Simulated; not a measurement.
Step 2 of the relaxation of O vacancy + Y on the Zr site + Y on the Zr site in monoclinic ZrO2, charge 0: positions (Å) and forces (eV/Å). Level of theory: PBE, PAW (plane waves to 420 eV). 2×2×2 shifted k-points, no spin polarisation. The relaxation began from host sites, with small random moves.

```
95
Lattice="10.3787 0.0000 -0.0063 0.0000 10.4835 0.0000 -1.8006 0.0000 10.6059" Properties=species:S:1:pos:R:3:forces:R:3 pbc="T T T"
Zr     1.2538     0.2381     1.1135   -0.0050   -0.1660    0.1285
Y      0.8691     2.4477     3.7682    0.0477    0.7577   -0.7401
Zr     3.4823     2.8439     1.5376    0.1947   -0.1125   -0.2303
Zr     3.0391     5.0049     4.1926    0.1716    0.2318    0.3544
O     -0.0229     1.6190     1.8676   -0.4351   -0.1034    0.2072
O      1.4799     3.9358     5.2440    0.3277    0.4784    0.1995
O      1.9359     4.0016     2.5088    0.1318   -0.0933    0.1060
O      2.4245     1.2544     2.7215    0.4901   -0.4010   -0.1298
O      2.8326     1.3490     0.1233   -0.0647   -0.0341   -0.0847
O      4.2747     3.5313     3.4442   -0.1837    0.0042    0.0182
O      4.7175     4.3305     0.7973    0.0162    0.0163   -0.0613
Y      0.3837     0.1620     6.5132    0.4625   -0.4754    0.4205
Zr    -0.1088     2.3827     9.0502   -0.2889    0.2524   -0.0635
Zr     2.5763     2.8566     6.8637    0.0863   -0.0433   -0.3172
Zr     2.1446     5.0142     9.4921    0.0380   -0.0665    0.0263
O     -1.3357     0.9130     9.8195    0.0758    0.0182   -0.1280
O     -0.9157     1.7171     7.1397   -0.4160    0.8337    0.0403
O      0.5649     3.8937    10.4705   -0.0774   -0.0087    0.1134
O      1.0084     3.9846     7.8392   -0.0687   -0.0616    0.0688
O      1.4960     1.3348     8.1332    0.3340   -0.2361    0.1989
O      1.9084     1.3180     5.3803   -0.0512   -0.0261    0.2448
O      3.3665     3.5358     8.7354    0.0864    0.0336    0.1241
O      3.8250     4.3300     6.1033    0.1093   -0.0420   -0.0321
Zr     1.2437     5.4660     1.1099    0.0594    0.1857   -0.1954
Zr     0.8044     7.6226     3.7522    0.2183    0.0060    0.3037
Zr     3.4843     8.0931     1.5396    0.0100    0.0541    0.0750
Zr     3.0628    10.2637     4.2183   -0.3677    0.0019   -0.5596
O     -0.4353     6.1530     4.5064    0.0409    0.0451   -0.0427
O      0.0160     6.9436     1.8562   -0.0576    0.0325   -0.0011
O      1.5114     9.1061     5.1656   -0.1398   -0.2370   -0.1296
O      1.8755     9.1848     2.5209    0.2274    0.0928    0.0140
O      2.3834     6.5133     2.7782   -0.0397    0.0694    0.0040
O      2.8291     6.5922     0.1289   -0.0430   -0.0521    0.0054
O      4.2658     8.7701     3.4452    0.0780   -0.0219   -0.0699
O      4.7242     9.5652     0.7911   -0.0287    0.0085    0.0057
Zr     0.3469     5.4707     6.4157   -0.0813   -0.1193   -0.0275
Zr    -0.1075     7.6360     9.0774    0.0411   -0.1579   -0.0338
Zr     2.5942     8.0893     6.8485    0.2066   -0.2305   -0.0370
Zr     2.1366    10.2514     9.4949    0.1869    0.0922    0.2567
O     -1.3281     6.1488     9.8063    0.0095    0.0361    0.0616
O     -0.8809     6.9568     7.1521   -0.0693    0.1890    0.0635
O      0.5625     9.1335    10.4863   -0.0390    0.0242    0.1015
O      1.0456     9.1644     7.9133    0.1442   -0.2914    0.1625
O      1.4776     6.5149     8.0828   -0.0241    0.0184    0.0043
O      1.9271     6.5823     5.4337    0.0140    0.0359   -0.0407
O      3.3736     8.7790     8.7481    0.2534   -0.0247    0.0117
O      3.8330     9.5771     6.0954    0.0348   -0.0658    0.1886
Zr     6.4172     0.2348     1.0998    0.0871    0.1036   -0.2313
Zr     5.9683     2.3975     3.7502    0.1580    0.2210    0.1775
Zr     8.6901     2.8594     1.5288    0.1277   -0.0977    0.1335
Zr     8.2292     5.0115     4.1741    0.1790   -0.2302    0.0490
O      4.7650     0.9153     4.5081    0.1820    0.0313    0.0619
O      5.2258     1.7112     1.8512    0.0264    0.0461    0.0059
O      6.6588     3.8879     5.1728   -0.1950   -0.0313   -0.1242
O      7.0967     3.9709     2.5149   -0.2719    0.0500   -0.1284
O      7.5852     1.2921     2.8023    0.1958   -0.4570    0.1112
O      8.0107     1.3436     0.1312   -0.0766   -0.0760   -0.0622
O      9.4123     3.5356     3.4018   -0.4647    0.0819    0.3021
O      9.9135     4.3334     0.7824    0.0303   -0.1418    0.0547
Zr     5.5333     0.2365     6.4193   -0.1935    0.1715    0.2689
Zr     5.0796     2.3824     9.0699   -0.0018    0.1502   -0.0790
Zr     7.7628     2.8777     6.8421    0.5100   -0.5340    0.0773
Zr     7.3398     5.0091     9.4898   -0.0793    0.0375   -0.1673
O      3.8637     0.9112     9.8106   -0.0439   -0.0699    0.0392
O      4.3090     1.7046     7.1578   -0.0097   -0.0237   -0.0384
O      5.7515     3.8911    10.4706    0.0165    0.0417    0.0052
O      6.1955     3.9675     7.8178   -0.1294    0.1033    0.1245
O      6.6633     1.2710     8.0826   -0.1082    0.0039    0.0014
O      7.1331     1.3081     5.4077    0.2195    0.1276   -0.1103
O      8.5501     3.5440     8.7412   -0.0119    0.0355    0.0420
O      9.0081     4.2915     6.0826    0.2506    0.4875   -0.1437
Zr     6.4287     5.4715     1.1068   -0.0677   -0.1159   -0.0039
Zr     5.9651     7.6204     3.7600   -0.3213   -0.5203   -0.2109
Zr     8.6886     8.0837     1.5153    0.2205    0.0492   -0.0622
Zr     8.1128    10.1892     4.1563   -1.0647   -0.7624    0.1351
O      4.7573     6.1472     4.5028    0.0261    0.0306   -0.0180
O      5.2119     6.9500     1.8516   -0.0312    0.0785    0.0348
O      6.6335     9.1231     5.1520   -0.1942    0.1022   -0.3313
O      7.1107     9.2158     2.5214   -0.1469   -0.0713    0.2187
O      7.5705     6.5278     2.7756   -0.0468    0.0740   -0.0057
O      8.0171     6.5844     0.1264    0.0560    0.0616   -0.0100
O      9.4884     8.8191     3.4525   -0.2987    0.7451    0.0832
O      9.8939     9.5653     0.7907    0.0015   -0.1560   -0.1175
Zr     5.5231     5.4752     6.4148   -0.0091   -0.1364    0.0258
Zr     5.0817     7.6333     9.0606   -0.0795    0.0030    0.0260
Zr     7.7828     8.0974     6.8321    0.2457   -0.2068    0.0873
Zr     7.3385    10.2577     9.4883   -0.0305   -0.0022    0.1599
O      3.8665     6.1503     9.8026   -0.0224   -0.0067    0.0215
O      4.3060     6.9521     7.1556   -0.0093    0.0480   -0.0187
O      5.7468     9.1322    10.4744   -0.0057   -0.0063    0.0018
O      6.1959     9.2012     7.8149    0.0538    0.0783   -0.1005
O      6.6624     6.5170     8.0727    0.0355    0.0120    0.0466
O      7.1125     6.5919     5.4254   -0.0622    0.1022    0.0372
O      8.5515     8.7752     8.7377    0.0950    0.0486   -0.0922
O      8.9372     9.6059     6.0242   -0.3504    0.0744   -0.8603
```

The cell's energy here lies 0.65 eV above the relaxed end, reached after 7 steps.
